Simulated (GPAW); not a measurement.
Troubleshooting GPAW: a failed run on GaSe (P6_3mc, 16 atoms in the cell). The aim is a self-consistent single point with DFT LDA (Perdew-Wang 92), plane waves, GPAW PAW datasets LDA (gpaw-data 1.0.1).

Cell that was meant: a = 3.7743 Å, b = 3.7743 Å, c = 33.0090 Å, α = 90.00°, β = 90.00°, γ = 120.00°.

Part of the input:

```python
            xc='LDA',
            kpts={'size': (4, 4, 1), 'gamma': True},
            occupations=FermiDirac(0.0),
            nbands=35,
            convergence={'forces': 0.001},
            symmetry={'symmorphic': False, 'tolerance': 0.0005},
            maxiter=100,
            txt='-')
```

Log, with long lists cut:

```
Input parameters:
  convergence: {forces: 0.001}
  kpts: {gamma: True,
         size: (4, 4, 1)}
  maxiter: 100
  mode: {ecut: 600.0,
         name: pw}
  nbands: 35
  occupations: {fixmagmom: False,
                name: fermi-dirac,
                width: 0.0}
  symmetry: {symmorphic: False,
             tolerance: 0.0005}

species:
  Ga:
    name: Gallium
    Z: 31.0
    valence: 3
    core: 28
    charge: 0.0
    file: Ga.LDA.gz

    # Using partial waves for Ga as LCAO basis

  Se:
    name: Selenium
    Z: 34.0
    valence: 6
    core: 28
    charge: 0.0
    file: Se.LDA.gz

    # Using partial waves for Se as LCAO basis

Reference energy: -950601.837947  # eV

Spin-paired calculation

Traceback (most recent call last):
   [... frames left out ...]
ValueError: Too few bands!  Electrons: 72.000000, bands: 35
```

Q: Read the log: what does the program object to, and what is the fix?

A: The fault is too few bands; here the program stops on it instead of giving results. To fix it, raise the band count or leave it to the default. The program stopped before any SCF iteration.

An input that runs soundly differs in these lines (not the only fix; some lines may just follow from the change or write a value another way):
```diff
-            nbands=35,
-            convergence={'forces': 0.001},
+            nbands=-4,
+            convergence={'forces': 0.001, 'bands': -2},
```

With that input, the run converged in 37 iterations: free energy E − TS (from the program's reference atoms) -70.1050 eV; top of the valence band (on the code's own zero) 3.90 eV; gap on the k-point mesh 0.81 eV; pressure -1.29 GPa; largest force (vector length) 0.069 eV/Å (DFT LDA (Perdew-Wang 92), plane waves, GPAW PAW datasets LDA (gpaw-data 1.0.1)).

On the sound input: the starting cell comes from a database of computed structures (which also holds hypothetical and non-ambient phases and stackings), without a prior relaxation at this level.
